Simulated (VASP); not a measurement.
# AuAl2: energy against strain

AuAl2 (fluorite, Fm-3m, 18.507 Å³/atom and stress up to 0.08 GPa in the relaxed cell, cube axes along x, y and z) under an equal strain ε along x and y, with z held. PBE in VASP (plane waves, PAW), 480 eV, 14×14×14 Γ-centred mesh, Methfessel-Paxton smearing 0.10 eV; ions are relaxed, or left where forces stay under 0.02 eV/Å, within the symmetry of each cell.

Here s stands for strain and y for E less E0.

```csv
strain (%),E less E0 (meV/atom)
-1.50,6.50
-1.00,2.94
-0.50,0.79
0.00,0.00
0.50,0.52
1.00,2.31
1.50,5.33
3.00,?
```

Problem. Using a parabola, estimate the missing y at s = 3.00 from the other rows, showing the fit.

Solution. Least squares gives y = -0.002 - 0.3600·s + 2.6295·s². Residuals (row less fit): 0.046, -0.048, -0.045, 0.002, 0.045, 0.042, -0.044; standard error 0.055 (degrees of freedom: 4). Twice the quadratic coefficient over the volume, 2 × 2.6295 meV × 10⁴ × 0.1602 / 18.507 Å³, is the elastic constants 2(C11 + C12) = about 460 GPa. At the withheld row, y = -0.002 - 0.3600 × 3.0 + 2.6295 × 3.0² = 22.584 meV/atom. The calculation gives 21.29 meV/atom, 1.294 meV/atom below the prediction (6.1 % of the calculated value). The row lies outside the fitted rows, so this is an extrapolation. From the scatter of the fitted rows alone, a prediction at this place has a standard error of 0.211 meV/atom, so the miss is 6.1 times that.

A polynomial of degree 3 through the 12 other runs of the series gives 21.23 there, so most of the miss is curvature that the fit leaves out. In a metal these values are sensitive to mesh and smearing; energies are taken to zero smearing, stresses follow the free energy. Spin-orbit coupling is left out, which can shift these values for the heavy elements here. For AuAl2: the electron count is odd and the run is not spin-polarised, which forces a metal. Rows are the converged runs of the series near zero and its far end, less any whose ions stayed unrelaxed beside relaxed ones; series whose fitted rows scatter by over a few per cent of the range, as at a crossing or softening among them, aren't shown in this form. Most that stay on the fit to the last digits aren't either.
